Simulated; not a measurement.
Pair distribution function (Mg-O) of MgO (rock salt), cell Mg32O32, with the crystal as the starting point, held near 4 GPa [in the run: it stayed crystalline; mean temperature 301 K (target 300 K); density 3.52 g/cm³; Γ point only, which a denser mesh shifts by 0.0 GPa in pressure and 0.00 eV/Å in forces], from MD at 301 K. These are PBE (plane waves, PAW) values and carry that method's errors. Volume per atom 9.51 Å³, mean pressure 3.8 GPa.

| r (Å) | g(r) |
|---|---|
| 1.30 | 0.00 |
| 1.34 | 0.00 |
| 1.38 | 0.00 |
| 1.42 | 0.00 |
| 1.46 | 0.00 |
| 1.50 | 0.00 |
| 1.54 | 0.00 |
| 1.58 | 0.00 |
| 1.62 | 0.00 |
| 1.66 | 0.00 |
| 1.70 | 0.00 |
| 1.74 | 0.00 |
| 1.78 | 0.00 |
| 1.82 | 0.00 |
| 1.86 | 0.00 |
| 1.90 | 0.06 |
| 1.94 | 0.35 |
| 1.98 | 1.64 |
| 2.02 | 4.82 |
| 2.06 | 9.00 |
| 2.10 | 11.3 |
| 2.14 | 10.4 |
| 2.18 | 7.08 |
| 2.22 | 3.73 |
| 2.26 | 1.53 |
| 2.30 | 0.50 |
| 2.34 | 0.14 |
| 2.38 | 0.03 |
| 2.42 | 0.00 |
| 2.46 | 0.00 |
| 2.50 | 0.00 |
| 2.54 | 0.00 |
| 2.58 | 0.00 |
| 2.62 | 0.00 |
| 2.66 | 0.00 |
| 2.70 | 0.00 |
| 2.74 | 0.00 |
| 2.78 | 0.00 |
| 2.82 | 0.00 |
| 2.86 | 0.00 |
| 2.90 | 0.00 |
| 2.94 | 0.00 |
| 2.98 | 0.00 |
| 3.02 | 0.00 |
| 3.06 | 0.00 |
| 3.10 | 0.00 |
| 3.14 | 0.00 |
| 3.18 | 0.00 |
| 3.22 | 0.00 |
| 3.26 | 0.00 |
| 3.30 | 0.00 |
| 3.34 | 0.00 |
| 3.38 | 0.01 |
| 3.42 | 0.03 |
| 3.46 | 0.14 |
| 3.50 | 0.49 |
| 3.54 | 1.23 |
| 3.58 | 2.51 |
| 3.62 | 3.74 |
| 3.66 | 4.54 |
| 3.70 | 4.14 |
| 3.74 | 2.93 |
| 3.78 | 1.66 |
| 3.82 | 0.75 |
| 3.86 | 0.23 |
| 3.90 | 0.05 |
| 3.94 | 0.01 |
| 3.98 | 0.00 |
| 4.02 | 0.00 |
| 4.06 | 0.00 |
| 4.10 | 0.00 |
| 4.14 | 0.00 |
| 4.18 | 0.00 |

Read off where the first shell ends and the number of neighbours in it.

g is nil from 2.4 to 3.3 Å, so any cut there serves; 6.0 O round each Mg and 6.0 Mg round each O in the shell, from n = 4πρ∫r²g(r)dr, with ρ the number density of the neighbours' element alone, half that of all atoms.
